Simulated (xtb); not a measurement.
xtb 6.7.1, GFN2-xTB: Al(NiPr2)3 (CC(C)[N](C(C)C)[Al]([N](C(C)C)C(C)C)[N](C(C)C)C(C)C), 64 atoms. The geometry is a generated start, not checked to be a minimum at this level.

| Item | Result |
|---|---|
| method | GFN2-xTB |
| --acc | 1 (default) |
| --etemp (K) | 300 (default) |
| detailed input (--input) | none: ANC optimiser, Lindh (1995) Hessian, microcycle=20, maxdispl=1.0, hlow=0.01 (default) |
| basis functions | 136 |
| valence electrons | 132 |

The structure is relaxed from this start with --opt LEVEL for the levels crude, sloppy, loose, lax, normal, tight, vtight, extreme, once each. Up to the end of the extreme run atoms move by at most 2.9 Å along an axis.

### Question
What is the loosest level that ends within 1 meV of the extreme run, and how many cycles does it take?

### Answer
normal: 92 cycles against 105, ending 0.088 meV above.

```
level    cycles  energy above the extreme run (meV)  gradient norm (eV/Å)
-------  ------  ----------------------------------  --------------------
crude         1                                 270                  0.12
sloppy        1                                 270                  0.12
loose         1                                 270                  0.12
lax           1                                 270                  0.12
normal       92                               0.088                 0.015
tight        94                               0.042                0.0053
vtight       99                          under 0.01                0.0044
extreme     105                                   —               0.00088
```
